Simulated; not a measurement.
**Worked example: self-consistent single point of a sheet of ZrS₂ (3 atoms in the cell) in the unnamed code**

Level of theory: PBE, harder PAW files (source: dft) (plane waves; the unnamed code).

This input was run:

Unnamed-code input:
```yaml
# ZrS2
crystal:
  lattice:
    - [3.581129, 0.000000, 0.000000]
    - [-1.790565, 3.101349, 0.000000]
    - [0.000000, 0.000000, 16.947332]
  atoms:
    - { symbol: Zr, position: [0.000000, 0.000000, 0.500000] }
    - { symbol: S, position: [0.333333, 0.666667, 0.586956] }
    - { symbol: S, position: [0.666667, 0.333333, 0.413044] }
basis:
  ecutwfc: 510.0 eV
kpoints:
  mp_grid: { grid: [7, 7, 1] }
hamiltonian:
  xc: pbe
  pseudopotentials: { kind: paw, source: dft }
scf:
  occupations: { method: fermi_dirac, width: 0.1 eV }
output:
  forces: true
  eigenvalues: true
  stress: true
```

Output, abridged:

```
WARN the atoms were moved onto the symmetric positions of the space group found under crystal.symmetry.tolerance 1.0e-5 (fractional …
WARN dft: RAYON_NUM_THREADS=1 ignored (pool sized by the plan → 1); use --threads N
Pseudopotentials: kind: paw
Pseudopotential: Zr, paw, valence charge 12
Pseudopotential: S, paw, valence charge 6
Crystal: 3 atoms, lattice volume = 188.223 Å³
Basis set: ecut = 510 eV, 4971 PW (Γ), exchange–correlation on 60×60×288 points (8 copies of the dense FFT grid, shifted against one another)
Bands: 16, of which v1, the nominal top of the filled ones, is band 12 counted from 1 (11 counted from 0)
Symmetry: 12 space group operations
Space group: P-3m1 (ITA 164), of the structure as read, at distance tolerance 5.7e-5 Å
k-points: 8 of 49
Initial density: superposition of atomic densities (neutral atoms: chi_scale 0, normalization atom)
Initial wavefunctions: pseudopotential atomic-orbital guess
Eigensolver: davidson
Functional: x = pbe(κ = 0.804, μ = 0.2195149727645171), c = pbe(β = 0.06672455060314922)
SCF iter   1: F=—  HF=-5993.948967 eV  |F-HF|=—  |Δ(HF+E_count)|=         —  Δρ=3.09e-2  dr2=2.72e0  ethr=3.10e-3  ⟨swp⟩=10.1  Hψ=978  notcnv=0
all-band conjugate gradients solve this SCF's bands
preconditioner: auto → none
SCF iter   2: F=—  HF=-5993.230068 eV  |F-HF|=—  |Δ(HF+E_count)|=   7.19e-1  Δρ=1.44e-2  dr2=5.97e-1  ethr=3.10e-3  ⟨swp⟩=4.0  Hψ=437  notcnv=0
SCF iter   3: F=—  HF=-5993.184307 eV  |F-HF|=—  |Δ(HF+E_count)|=   4.58e-2  Δρ=8.38e-3  dr2=3.32e-1  ethr=2.49e-3  ⟨swp⟩=3.0  Hψ=237  notcnv=0
SCF iter   4: F=—  HF=-5993.132440 eV  |F-HF|=—  |Δ(HF+E_count)|=   5.19e-2  Δρ=4.31e-3  dr2=3.93e-2  ethr=1.38e-3  ⟨swp⟩=2.0  Hψ=216  notcnv=0
SCF iter   5: F=—  HF=-5993.129902 eV  |F-HF|=—  |Δ(HF+E_count)|=   2.54e-3  Δρ=9.81e-4  dr2=1.79e-3  ethr=1.64e-4  ⟨swp⟩=2.5  Hψ=183  notcnv=0
SCF iter   6: F=—  HF=-5993.129786 eV  |F-HF|=—  |Δ(HF+E_count)|=   1.16e-4  Δρ=2.09e-4  dr2=7.29e-5  ethr=7.47e-6  ⟨swp⟩=2.0  Hψ=189  notcnv=0
SCF iter   7: F=—  HF=-5993.129741 eV  |F-HF|=—  |Δ(HF+E_count)|=   4.51e-5  Δρ=4.35e-5  dr2=2.21e-6  ethr=3.04e-7  ⟨swp⟩=2.1  Hψ=214  notcnv=0
SCF iter   8: F=—  HF=-5993.129742 eV  |F-HF|=—  |Δ(HF+E_count)|=   6.86e-7  Δρ=1.35e-5  dr2=4.61e-7  ethr=9.19e-9  ⟨swp⟩=2.5  Hψ=253  notcnv=0
SCF iter   9: F=-5993.129742 eV  HF=-5993.129742 eV  |F-HF|=3.51e-9  |Δ(HF+E_count)|=   5.29e-8  Δρ=1.73e-6  dr2=5.54e-9  ethr=4.17e-10  ⟨swp⟩=8.8  Hψ=762  notcnv=0
SCF 1 converged in 9 iterations: F = -5993.129742 eV  dr2 = 5.54e-9
SCF converged after 9 iterations
Free energy (F): -5993.129742 eV
Harris-Foulkes:  -5993.129742 eV  (|F-HF|=3.51e-9)
Internal energy: -5993.128307 eV  (E = F + TS)
E sigma→0 (E₀):  -5993.129024 eV
Entropy (-TS):   -0.001434 eV (-0.478 meV/atom)
Fermi energy:    -1.055370 eV
--- Per-component energies (eV) ---
  E_band       = -368.947868
  E_kinetic    = 578.275816
  E_local      = -8909.905421  (includes V_loc(G=0)·N_el)
  E_nonlocal   = 432.007929
  E_hartree    = 4001.811497
  E_xc         = -371.612505
  E_vxc        = -390.467301  (∫ρ·V_xc dr)
  E_paw        = -4148.335496  (= ΣΔE_a)
  E_vpaw       = -82.485514  (= ΣTr[D̂ρ^β])
  E_aug_tail   = 0.000314  (compensation charges beyond the density's cutoff)
  E_ewald      = 2424.629558
  E_smearing   = -0.001434  (= −TS)
  E_closure    = 0.000000  (closes the sum)
  Σ components = -5993.129742   (vs F -5993.129742, Δ=0.00e0)
--- Forces (eV/Å), atoms counted from 1 ---
  atom   1  Zr     0.00000000    -0.00000000     0.00000000
  atom   2  S     -0.00000000    -0.00000000     0.27209186
  atom   3  S      0.00000000     0.00000000    -0.27209186
  max |Σ_I F_I| component: 1.85e-17 eV/Å
--- Stress (GPa, compression-positive) ---
        2.106631       0.000000      -0.000000
        0.000000       2.106631      -0.000000
       -0.000000      -0.000000       0.682610
  P = ⅓ Tr σ = 1.6320 GPa (16.320 kbar)
  The stress holds the Pulay correction. Without it, at fixed plane waves, as pw.x and ABINIT print it: P = 1.6309 GPa
--- Band table (eV; the first three rows and the last of 8) ---
  k-point 0: bands = ["-50.2775", "-28.3755", "-28.1893", "-28.1893", "-14.1318", "-12.9441", "-5.5013", "-4.1428", "-4.1428", "-2.5562", "-1.4803", "-1.4803", "0.1771", "0.1771", "0.9604", "3.7497"]
  k-point 1: bands = ["-50.2726", "-28.3612", "-28.2540", "-28.2031", "-13.9097", "-12.9691", "-5.2247", "-4.5734", "-4.0265", "-2.6877", "-2.1393", "-1.9824", "0.1846", "0.8098", "1.2768", "3.0851"]
  k-point 2: bands = ["-50.2614", "-28.3972", "-28.3275", "-28.2339", "-13.4163", "-12.9806", "-5.1007", "-4.5743", "-4.1612", "-3.9000", "-2.4284", "-2.2400", "-0.2281", "1.5876", "1.8525", "3.3967"]
  k-point 7: bands = ["-50.2487", "-28.4553", "-28.3676", "-28.2915", "-12.9491", "-12.8295", "-5.2084", "-4.8899", "-4.3144", "-3.6842", "-3.5147", "-2.9964", "0.9088", "1.4059", "2.0748", "3.5005"]
```

The run converged in 9 iterations.

The starting cell was generated: these elements placed on a structure prototype, without a prior relaxation; it need not be a known phase or ordering of this composition. Its lattice was rescaled in the plane by a random factor within 2.5 % of one.
